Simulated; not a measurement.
System: CdIn₂O₄ (Fd-3m, No. 227, 14 atoms in the cell; start mp-19803). Method: LDA (plane waves, PAW).

Run with plane-wave cutoff 500 eV, 8×8×8 k mesh, gaussian smearing 0.02 eV, scalar-relativistic PAW data made under PBE.

Cell (relaxed at this level):

```cif
data_Cd2In4O8
_chemical_formula_sum 'Cd2 In4 O8'
_space_group_name_H-M_alt 'P 1'
_space_group_IT_number 1
_cell_length_a 6.42915
_cell_length_b 6.42915
_cell_length_c 6.42915
_cell_angle_alpha 60.000
_cell_angle_beta 60.000
_cell_angle_gamma 60.000
loop_
_space_group_symop_operation_xyz
  'x, y, z'
loop_
_atom_site_label
_atom_site_type_symbol
_atom_site_fract_x
_atom_site_fract_y
_atom_site_fract_z
_atom_site_occupancy
Cd1 Cd 0.25000 0.25000 0.25000 1
Cd2 Cd 0.00000 0.00000 0.00000 1
In1 In 0.12500 0.62500 0.62500 1
In2 In 0.62500 0.62500 0.12500 1
In3 In 0.62500 0.12500 0.62500 1
In4 In 0.62500 0.62500 0.62500 1
O1 O 0.86246 0.86246 0.86246 1
O2 O 0.83737 0.38754 0.38754 1
O3 O 0.86246 0.86246 0.41263 1
O4 O 0.38754 0.83737 0.38754 1
O5 O 0.41263 0.86246 0.86246 1
O6 O 0.38754 0.38754 0.38754 1
O7 O 0.86246 0.41263 0.86246 1
O8 O 0.38754 0.38754 0.83737 1
```

Q: Predict the band gap.

A: 
band gap: 1.07 eV (on the SCF k mesh)

Note: the relaxation could not lower the start's symmetry, so the cell can be a saddle point above a distorted one.

Spin–orbit coupling is not included.

Computed values are for the static lattice.

A start named mp-… is a Materials Project structure, which need not be a measured phase.
